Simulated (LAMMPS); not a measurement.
Impacts of Si atoms on a fresh (001) slab of C (diamond structure) at 300 K, 45° from the normal (azimuth 22°), up to 40 at each energy; slab depth and time followed grow with the energy.

Method: classical MD, pair style tersoff/zbl, file SiC.tersoff.zbl, run in LAMMPS.

| energy (eV) | mean depth of stopped ions | reflected | sputter yield | vacant sites below 4 Å |
|---|---|---|---|---|
| 20 | -0.97 ± 0.06 Å | 0 of 40 | 0 atoms/ion | 0 |
| 50 | -0.51 ± 0.07 Å | 1 of 40 | 0.10 ± 0.05 atoms/ion | 0 |
| 100 | -0.4 ± 0.1 Å | 0 of 40 | 0.47 ± 0.08 atoms/ion | 0 |
| 200 | 0.7 ± 0.2 Å | 0 of 32 | 1.2 ± 0.1 atoms/ion | 0 |
| 300 | 2.3 ± 0.3 Å | 1 of 19 | 1.6 ± 0.3 atoms/ion | 0.16 ± 0.09 |
| 500 | 3.5 ± 0.4 Å | 0 of 16 | 1.4 ± 0.3 atoms/ion | 0.5 ± 0.2 |
| 750 | 4.7 ± 0.6 Å | 0 of 13 | 2.1 ± 0.4 atoms/ion | 1.8 ± 0.3 |
| 1000 | 7.7 ± 0.8 Å | 0 of 9 | 1.7 ± 0.6 atoms/ion | 3.4 ± 0.5 |

Caution: no electronic stopping, which lengthens ranges.

Caution: depths under zero lie above the old surface, the extra atoms can include the ion, and sites are counted after a short relaxation.

Caution: the (001) face starts bulk-cut, without dimer rows.

Errors shown are sampling errors alone.
